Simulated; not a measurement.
# How far to go with the SCF threshold: BN (R3m, 2 atoms in the cell)

```
BN
1.0
    0.00000     1.79846     1.79846
    1.79846     0.00000     1.79846
    1.79846     1.79846     0.00000
B N
1 1
Direct
  0.00803   0.00803   0.00803
  0.25000   0.25000   0.25000
```

Method of the run: PBE, PAW files (plane waves).

Base settings: basis.ecutwfc = 420 eV; kpoints.mp_grid.grid = 12 12 12; hamiltonian.xc = pbe; hamiltonian.pseudopotentials = {kind: paw} (the program's default PAW files); scf.occupations.method = fermi_dirac; scf.occupations.width = 0.02 eV.

The mesh stays at the base's, so the ladder's end is converged at best in this setting alone.

Only quantities that move along the ladder and can be compared are tabulated.

The count of work is k-points × plane waves × bands × iterations; it is no time. 

The starting cell has typed, rounded lattice constants, without a prior relaxation at this level. Its lattice was rescaled by up to half a per cent. One atom was moved a little off its site on purpose. In the base run, with a pressure of about 10 GPa the cell is away from its equilibrium volume at this level. In the base run, forces exceed 1 eV/Å. The program's pressure includes its estimate of the finite-basis (Pulay) stress.

| scf.convergence.dr2_threshold | free energy less the last step's (meV/atom) | pressure (GPa) | largest difference of a force vector from the last step's (eV/Å) | gap on the mesh (eV) | count of work / last |
|---|---|---|---|---|---|
| 0.1 eV | 2.31 | 8.50 | 0.018 | 4.283 | 0.33 |
| 0.01 eV | 0.01 | 9.76 | 0.002 | 4.192 | 0.44 |
| 0.001 eV | 0.00 | 9.59 | 0.000 | 4.198 | 0.56 |
| 0.0001 eV | 0.00 | 9.56 | 0.000 | 4.200 | 0.67 |
| 1e-05 eV | 0.00 | 9.56 | 0.000 | 4.200 | 0.67 |
| 1e-06 eV | 0.00 | 9.56 | 0.000 | 4.200 | 0.67 |
| 1e-07 eV | 0.00 | 9.56 | 0.000 | 4.200 | 0.78 |
| 1e-08 eV | 0.00 | 9.55 | 0.000 | 4.200 | 0.78 |
| 1e-10 eV | 0.00 | 9.56 | 0.000 | 4.200 | 0.89 |
| 1e-12 eV | 0.00 | 9.56 | 0.000 | 4.200 | 1.0 |

Coarsest scf.convergence.dr2_threshold that holds the gap on the mesh within 0.01 eV of the last step, with all finer ones: 0.01 eV, at 0.44 of the last step's count of work; the step before is off by 0.083 eV.

Coarsest scf.convergence.dr2_threshold that holds the pressure within 0.5 GPa of the last step, with all finer ones: 0.01 eV, at 0.44 of the last step's count of work; the step before is off by 1.1 GPa.

Coarsest scf.convergence.dr2_threshold that holds the free energy within 0.5 meV/atom of the last step, with all finer ones: 0.01 eV, at 0.44 of the last step's count of work; the step before is off by 2.3 meV/atom.

Keys are those of the program.
